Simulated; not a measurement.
Band structure of AuZn (P1, 2 atoms in the cell).

```
AuZn
1.0
    3.15000     0.00000     0.00000
    0.00000     3.15000     0.00000
    0.00000     0.00000     3.15000
Zn Au
1 1
Direct
  0.48681   0.49682   0.49617
  0.01319   0.00318   0.00383
```

Level of theory: PBE (plane waves, PAW).

Settings: basis.ecutwfc = 30.9 Ry; kpoints.mp_grid.grid = 8 8 8; hamiltonian.xc = pbe; hamiltonian.pseudopotentials = {kind: paw} (the program's default PAW files); scf.occupations.method = gaussian; scf.occupations.width = 0.0147 Ry; kpoints.band_path.npoints = 8.

The starting cell has typed, rounded lattice constants, without a prior relaxation at this level. Its atoms were displaced at random from the sites of space group no. 221. Spin-orbit coupling is off.

Levels in eV from the Fermi level, bands 12 to 19:
```tsv
point	12	13	14	15	16	17	18	19
Γ	-5.34	-3.66	-3.66	-3.65	5.06	5.06	5.09	8.89
X	-5.38	-4.83	-4.80	-3.80	-2.30	10.27	11.00	11.13
M	-4.00	-4.00	-3.08	-1.90	-1.89	0.92	2.57	10.47
R	-6.34	-3.03	-3.02	1.48	3.65	3.77	3.78	3.83
```

Bands cross the Fermi level along this path, so the cell is metallic at this level.

Keys are those of the program.
